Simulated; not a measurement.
Consider NbC in the rock salt structure (space group Fm-3m, No. 225; relaxed with 0.1 eV smearing).

```
NbC
1.0
    0.00000     2.24108     2.24108
    2.24108     0.00000     2.24108
    2.24108     2.24108     0.00000
C Nb
1 1
Direct
  0.00000   0.00000   0.00000
  0.50000   0.50000   0.50000
```

Cartesian axes are those of the cell as printed.

Calculations: r2SCAN (PAW, without spin-orbit coupling).

Before the change:

- Pressure = 0.0 GPa

Perturbation: biaxial strain −0.92 %, plane normal [110], relaxed out of plane (Cartesian); in-plane vectors clamped, the third vector and the atoms free.

Estimate the effect on the out-of-plane strain.

The out-of-plane strain comes out as +0.57 %.

What happens to the pressure?

The pressure (mean of the normal stresses, compression positive) goes from zero to 4.1 GPa.

No phonon test of stability was made. The final runs are not spin-polarised. An odd electron count without spin: NbC.
